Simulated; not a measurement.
**Response to strain in TiO2**

The parent structure is TiO$_{2}$ in the rutile structure (space group P4_2/mnm, No. 136; a = 4.591 Å, c = 2.939 Å).

Strains are applied to the cell and any free atomic positions relax.

Method: PBEsol, PAW, cutoff 420 eV, no SOC.

Candidates:
(a) isotropic strain −1.80 %
(b) isotropic strain −0.60 %
(c) isotropic strain −1.20 %
(d) isotropic strain −2.40 %

Notes on the quantities. energy relative to the base: free energy F.

Task: Order them by energy relative to the base, highest first.

Result: (d) isotropic strain −2.40 % (+42 meV/atom), (a) isotropic strain −1.80 % (+23 meV/atom), (c) isotropic strain −1.20 % (+10 meV/atom), (b) isotropic strain −0.60 % (+2.5 meV/atom)

Stability against distortions was not tested. The final runs are not spin-polarised.
